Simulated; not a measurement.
Step by step: energy of one form of WO3 over another

Subject: the energy of one form of WO3 over another. The value is E(A) − E(B), in meV per atom.

A: WO3 (Pbcn), 32 atoms in the cell; this is a cell whose start was taken from, or built on, an entry of a structure database, and that this text hasn't matched to a measured one; spin state with PBE: run without spin. Conventional cell: a = 7.5127 Å, b = 7.8829 Å, c = 7.7419 Å, α = β = γ = 90.00°.

B: WO3 (P4/nmm), 8 atoms in the cell; spin state with PBE: run without spin.
```xyz
8
Lattice="0.0000 0.0000 4.0137 5.3433 0.0000 0.0000 0.0000 5.3433 0.0000" Properties=species:S:1:pos:R:3 pbc="T T T"
W      2.6716     0.0000     3.7391
W      0.0000     2.6716     0.2746
O      2.6716     0.0000     1.9872
O      0.0000     2.6716     2.0265
O      1.3358     1.3358     0.0000
O      1.3358     4.0074     0.0000
O      4.0074     4.0074     0.0000
O      4.0074     1.3358     0.0000
```

Setting: static, neutral cells (PAW) whose structures rest at the PBE level. The program runs with its default PAW set. Other levels take these structures. The lattices are those relaxed with PBE, so at other levels the solids can be strained, which adds to the spread. Larger cells are relaxed from a start prepared with the learned potential CHGNet, on a coarser mesh till forces fall under 0.03 eV/Å, which some starts already meet. A dispersion term (D3(BJ), or D4 for r2SCAN) was computed beside these levels and is taken off wherever the name lacks it. The runs are scalar-relativistic, without spin-orbit coupling. The d electrons get no Hubbard U.

Total energies of the cells in eV, at zero smearing width. They compare only within one column; the weights balance every element.

```
cell             atoms  weight           PBE        PBEsol
---------------  -----  ------  ------------  ------------
A: WO3 (Pbcn)       32      +1  -96707.29355  -95521.68692
B: WO3 (P4/nmm)      8      −4  -24176.77922  -23880.38343
```

PBE: (-96707.29355) − 4 × (-24176.77922) = -0.177 eV; dividing by 32 atoms gives -6 meV/atom.

PBEsol: (-95521.68692) − 4 × (-23880.38343) = -0.153 eV; dividing by 32 atoms gives -5 meV/atom.

What follows from the PBE value: Against the thermal energy at 300 K, k_BT = 25.9 meV, the difference of 5.5 meV per atom is 0.21 k_BT. To turn the order at 1000 K, where k_BT = 86.2 meV, the higher one would need 0.064 k_B per atom more entropy.
